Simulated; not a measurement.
Starting geometry of a relaxation of a model of amorphous Hf$_{27}$O$_{51}$, as a machine-learned potential (CHGNet) left it. It is a model cell: composition and starting density were chosen by hand, and all elements were melted together. Formal charges leave 6 electrons over.

```xyz
78
Lattice="9.9895 0.0000 0.0000 0.0000 9.9895 0.0000 0.0000 0.0000 9.9895" Properties=species:S:1:pos:R:3 pbc="T T T"
Hf     1.9439     2.0749     1.4997
Hf     9.5475     8.5648     3.3040
Hf     8.1609     0.2355     9.5330
Hf     3.8111     5.4542     4.7162
Hf     7.8278     1.8180     6.5744
Hf     8.9056     3.7921     0.2696
Hf     1.3881     8.4856     9.8717
Hf     1.2543     7.9725     5.9507
Hf     8.4871     1.7918     2.9735
Hf     3.4648     5.1980     0.2386
Hf     1.0216     5.8973     2.2053
Hf     4.1362     2.9459     7.2668
Hf     3.9515     7.0133     7.7355
Hf     5.8784     3.0260     0.5132
Hf     4.3587     9.8992     6.0701
Hf     9.2852     4.7331     4.8517
Hf     7.0500     6.4862     9.8095
Hf     6.6769     8.9740     2.0265
Hf     4.1072     0.3682     9.8537
Hf     6.8763     4.9599     6.9707
Hf     7.3609     8.6881     5.9564
Hf     4.7054     1.8030     3.5059
Hf     1.3827     1.6437     5.0879
Hf     6.3359     5.2510     2.9847
Hf     0.7410     1.9471     8.2867
Hf     0.1669     5.6888     7.9905
Hf     3.3661     8.3381     2.7209
O      9.3606     8.4246     5.4636
O      9.8918     2.3023     1.4472
O      2.1400     4.1087     1.3149
O      6.2529     3.0113     7.0904
O      0.4049     3.2292     4.2634
O      5.1280     6.4215     9.2624
O      1.5921     8.1668     3.7714
O      0.5282     5.9304     6.0302
O      4.2243     1.9543     1.4228
O      9.4871     6.2919     3.4923
O      7.9414     2.6331     4.7112
O      7.1893     8.5055     9.9504
O      2.4976     5.7811     8.5235
O      7.9043     9.8191     7.5579
O      0.4955     3.8737     8.8997
O      3.1099     7.0799     5.8750
O      8.7416     4.1511     6.7913
O      7.4028     3.5162     1.9643
O      6.2056     1.0827     9.9050
O      9.8724     1.4103     6.5133
O      0.8076     7.7290     7.9865
O      3.2908     8.6471     8.9116
O      4.1625     1.8985     5.4661
O      7.1729     5.3989     4.9526
O      6.4278     0.4758     5.6573
O      4.6428     5.0396     6.6714
O      2.5812     1.8043     3.3838
O      8.5936     2.1149     8.7195
O      4.3518     3.5659     9.1896
O      6.9616     6.8213     1.8588
O      5.0940     4.7654     1.4076
O      0.0070     0.5688     3.7916
O      4.7323     6.7181     3.4706
O      2.2522     9.8254     5.9952
O      4.9660     3.8841     3.8950
O      7.4617     8.5670     3.8607
O      2.1888     5.3679     3.7226
O      5.4389     8.1770     6.6872
O      0.2478     0.0730     9.3077
O      2.3863     1.6138     9.5314
O      4.7973     8.9814     1.3287
O      7.0823     4.3483     9.3564
O      7.9952     6.4668     7.8976
O      4.3160     9.6776     3.9632
O      4.3932     0.9313     7.8652
O      6.4970     1.0714     2.7807
O      2.3775     9.7531     1.3266
O      0.2764     7.7916     1.4467
O      2.7366     6.9064     1.2707
O      8.5268     9.9041     1.7356
O      2.1005     2.6756     6.8681
```

All values below come from PBE, scalar-relativistic without spin-orbit coupling (plane waves to 420 eV, PAW). Sampling: the zone centre alone; Fermi-Dirac width 0.02 eV; no spin polarisation. The cell may change its shape at fixed volume.

Neighbours within Hf-Hf 3.34 Å, Hf-O 2.64 Å, O-O 1.58 Å count as bonded. Two cations that share two anions don't count as bonded, nor two that share one unless they lie closer than Hf-Hf 3.25 Å.

Task: What does the relaxation do?

Result: The energy falls by 35 meV/atom in 33 steps, and the largest force component goes from 1.15 to 0.028 eV/Å. Self-consistency was reached. Stress components of up to 0.4 GPa stay. Mean coordination at one set of cut-offs (metal atoms count anions alone where O, N, F or Cl are present): Hf 5.93 to 5.96, O 3.14 to 3.16. A later run seeded with moments lost them.

Task: Which 6 atoms move most, and how (Å, apart from the cell's own change and a common shift)?

Result: 
```
atom     dx     dy     dz
----  -----  -----  -----
O45    0.47   0.57   0.82
O33    0.61  -0.26  -0.68
O69   -0.04   0.05   0.86
O70   -0.04   0.42  -0.40
O40    0.45  -0.21   0.13
O73   -0.09   0.44  -0.19
```
